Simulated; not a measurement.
Density of states of Zr$_{3}$O (R-3c) near the Fermi level, PBEsol, rigid bands.

(E − E_F (eV), states/eV/cell): (-1.95, 5.75); (-1.85, 11.0); (-1.75, 8.57); (-1.65, 7.70); (-1.55, 7.77); (-1.45, 8.39); (-1.35, 7.78); (-1.25, 7.50); (-1.15, 7.82); (-1.05, 7.00); (-0.95, 8.89); (-0.85, 9.56); (-0.75, 9.41); (-0.65, 8.52); (-0.55, 7.36); (-0.45, 6.86); (-0.35, 6.62); (-0.25, 4.75); (-0.15, 3.00); (-0.05, 2.97); (0.05, 3.31); (0.15, 3.88); (0.25, 4.62); (0.35, 9.00); (0.45, 9.48); (0.55, 8.60); (0.65, 5.92); (0.75, 5.19); (0.85, 5.17); (0.95, 7.16); (1.05, 8.49); (1.15, 7.56); (1.25, 2.82); (1.35, 2.92); (1.45, 4.01); (1.55, 4.52); (1.65, 5.12); (1.75, 6.41); (1.85, 8.95)

Question: With 8 atoms a cell, what bare Sommerfeld coefficient γ = (π²/3) k_B² N(E_F) follows?

Answer: N(E_F) ≈ 3.1 states/eV a cell at 300 K, so γ ≈ 0.90 mJ/(mol of atoms·K²), before many-body enhancement (phonons, spin fluctuations, correlation).

Question: How far does the Fermi level move in a rigid band for 0.1 electron a cell added or removed?

Answer: 32 meV and -33 meV.

A metal at this level (no band gap); rigid bands, thermally averaged at 300 K, both spins. Spin-orbit coupling is left out. Geometry: cell and atoms relaxed with PBEsol.

Formula and space group known from diffraction (Crystallography Open Database), not checked to be the room-temperature form: Zr3O (R-3c).
